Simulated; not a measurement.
cubic perovskite SrTiO3, (001) cell, strained to SrHfO3 -1.0% (untilted and non-polar, as the cell's symmetry holds it, where a distortion can lie lower; held in plane at the lattice of SrHfO3 strained by -1 %): strain +4.38 and +4.38 % in plane, -2.36 % along the normal after relaxing.

```xyz
5
Lattice="4.1089 0.0000 0.0000 0.0000 4.1089 0.0000 0.0000 0.0000 3.8435" Properties=species:S:1:pos:R:3 pbc="T T T"
Sr     0.0000     0.0000     0.0000
O      2.0544     2.0544     0.0000
Ti     2.0544     2.0544     1.9218
O      2.0544     0.0000     1.9218
O      0.0000     2.0544     1.9218
```

Methods: PBE (plane waves to 420 eV, PAW); r2SCAN (plane waves to 500 eV, PAW); PBE with spin-orbit coupling (plane waves to 420 eV, PAW); HSE06 (plane waves to 420 eV, PAW); HSE06 with spin-orbit coupling (plane waves to 420 eV, PAW). Geometries and values that name no level are of the first. Values not marked SOC have no spin–orbit coupling; the runs are not spin-polarised; PBE gaps are too small against experiment. Its k-point mesh 8×8×8, Fermi–Dirac width 0.01 eV. HSE06 ran on meshes of its own (5×5×5, 4×4×5); its edges and gaps are taken over the mesh and over extra points off it, mostly where PBE has its edges.

All levels ran on one geometry.

| level | mesh | gap (eV) | valence edge over the mean potential (eV) | conduction edge (eV) |
|---|---|---|---|---|
| PBE | 8×8×8 | 1.65 | 5.27 | 6.91 |
| r2SCAN | 8×8×8 | 2.00 | 4.94 | 6.93 |
| HSE06 | 5×5×5 | ___ | ___ | ___ |
| PBE+SOC | 8×8×8 | 1.64 | 5.27 | 6.91 |
| HSE06+SOC | 4×4×5 | ___ | ___ | ___ |

**Question.** Some entries are withheld; supply them.

**Answer.** 
- HSE06, gap (eV): 3.08
- HSE06, valence edge over the mean potential (eV): 4.24
- HSE06, conduction edge (eV): 7.32
- HSE06+SOC, gap (eV): 3.06
- HSE06+SOC, valence edge over the mean potential (eV): 4.25
- HSE06+SOC, conduction edge (eV): 7.31
